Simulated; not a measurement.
# BaF2 with two functionals, Be on a Ba site

The reference is an 18-atom supercell of BaF$_{2}$ in the fluorite structure (space group Fm-3m, No. 225; a = 6.2464 Å) at its relaxed geometry.

(Cell as relaxed with PBE.)

Levels (PAW): PBE (420 eV, scalar-relativistic without spin-orbit coupling); r2SCAN (500 eV, scalar-relativistic without spin-orbit coupling).

Each level relaxes its own structure.

Perturbation: a neutral Be on a Ba site, atoms relaxed at fixed cell, starting from a slightly rattled geometry.

| quantity | PBE | r2SCAN |
|---|---|---|
| pressure | 0.3 GPa | ? |
| largest displacement of a host atom from its site in the perfect cell | 1.18 Å | ? |
| gap of the supercell | 6.15 eV | ? |
| shift of the gap caused by the change | -0.58 eV | ? |

Predict the r2SCAN column.


- pressure, r2SCAN: 0.1 GPa
- largest displacement of a host atom from its site in the perfect cell, r2SCAN: 1.05 Å
- gap of the supercell, r2SCAN: 6.75 eV
- shift of the gap caused by the change, r2SCAN: -0.67 eV

PBE's pressure lies 0.2 GPa above r2SCAN's; PBE's largest displacement of a host atom from its site in the perfect cell lies 0.13 Å above r2SCAN's; PBE's gap of the supercell lies 0.60 eV below r2SCAN's; PBE's shift of the gap caused by the change lies 0.083 eV above r2SCAN's. Neither level is exact; r2SCAN is the comparison here, not a measurement.

Other magnetic orders, which the real material may have, were not ruled out. In so small a cell the defect repeats every few ångströms: this is an ordered compound, not a dilute defect. Seeded moments were not kept for Be on a Ba site.
